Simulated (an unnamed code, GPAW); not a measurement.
An unnamed-code input for a self-consistent single point of CsLuS₂ (P6_3/mmc, 8 atoms in the cell) (DFT, LDA (PW92), plane waves, PAW files made with PBE):

Unnamed-code input:
```yaml
# CsLuS2
crystal:
  lattice:
    - [3.909426, 0.000000, 0.000000]
    - [-1.954713, 3.385662, 0.000000]
    - [0.000000, 0.000000, 15.735448]
  atoms:
    - { symbol: Cs, position: [0.333333, 0.666667, 0.250000] }
    - { symbol: Cs, position: [0.666667, 0.333333, 0.750000] }
    - { symbol: Lu, position: [0.000000, 0.000000, 0.500000] }
    - { symbol: Lu, position: [0.000000, 0.000000, 0.000000] }
    - { symbol: S, position: [0.333333, 0.666667, 0.910880] }
    - { symbol: S, position: [0.666667, 0.333333, 0.089120] }
    - { symbol: S, position: [0.666667, 0.333333, 0.410880] }
    - { symbol: S, position: [0.333333, 0.666667, 0.589120] }
kpoints:
  mp_grid:
    grid: [5, 5, 1]
hamiltonian:
  xc: lda
  pseudopotentials:
    paw: { folder: ./paw }
    kind: paw
scf:
  occupations:
    method: fixed
output:
  forces: true
  eigenvalues: true
  stress: true
```

### Question
Translate this input to GPAW.

### Answer
This is the input that was run; spellings and numerical settings could be chosen otherwise.

```python
from ase import Atoms
from ase.units import GPa
from gpaw import GPAW

atoms = Atoms(['Cs', 'Cs', 'Lu', 'Lu', 'S', 'S', 'S', 'S'],
              cell=[[3.909426, 0.000000, 0.000000],
                    [-1.954713, 3.385662, 0.000000],
                    [0.000000, 0.000000, 15.735448]],
              positions=[[-0.000002, 2.257109, 3.933862],
                         [1.954715, 1.128553, 11.801586],
                         [0.000000, 0.000000, 7.867724],
                         [0.000000, 0.000000, 0.000000],
                         [-0.000002, 2.257109, 14.333105],
                         [1.954715, 1.128553, 1.402343],
                         [1.954715, 1.128553, 6.465381],
                         [-0.000002, 2.257109, 9.270067]],
              pbc=True)

calc = GPAW(mode={'name': 'pw', 'ecut': 800},
            xc='LDA',
            kpts=(5, 5, 1),
            occupations={'name': 'fermi-dirac', 'width': 0.0},
            nbands=-8,
            convergence={'forces': 0.001, 'bands': -6},
            symmetry={'symmorphic': False, 'tolerance': 0.0005},
            maxiter=150)

atoms.calc = calc

energy = atoms.get_potential_energy()
print('Energy (eV):', round(energy, 6))
forces = atoms.get_forces()
print('Forces (eV/Ang):')
print(forces.round(5))
stress = atoms.get_stress()
print('Stress (GPa, Voigt):', (stress / GPa).round(4))
```

Basis, cutoffs, solver keys and any potentials are the target program's own. This input uses DFT LDA (Perdew-Wang 92), plane waves, GPAW PAW datasets LDA (gpaw-data 1.0.1). LDA parametrisations can differ slightly between programs.

The starting cell comes from a database of computed structures (which also holds hypothetical and non-ambient phases and stackings), without a prior relaxation at this level. For this run, on top of that: lattice scaled by 0.98.
